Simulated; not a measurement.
# Ga under a change: pressure 5 GPa

The parent structure is Ga (space group Cmcm, No. 63; a = 7.658 Å, b = 4.565 Å, c = 4.547 Å).

Now apply this change: cell and atoms relaxed at a pressure of 5 GPa.

Computed with PBEsol/PAW, scalar-relativistic without spin-orbit coupling. Settings: 12×12×10 k-points, 0.05 eV Fermi–Dirac smearing.

```tsv
quantity	base	changed	shift
volume per atom	19.87 Å³	18.34 Å³	-1.53 Å³
density	5.83 g/cm³	6.31 g/cm³	+0.486 g/cm³
shortest interatomic distance	2.481 Å	2.418 Å	-0.0635 Å
enthalpy H = E + PV relative to the base's energy	–	+0.59 eV/atom	–
band gap	zero	zero	–
```

Load acts through the strain it causes; cell and atoms are relaxed under it. Whether these cells are dynamically stable was not tested. No other phases were tried under pressure. This is not the structure that Ga has at room temperature and ambient pressure.
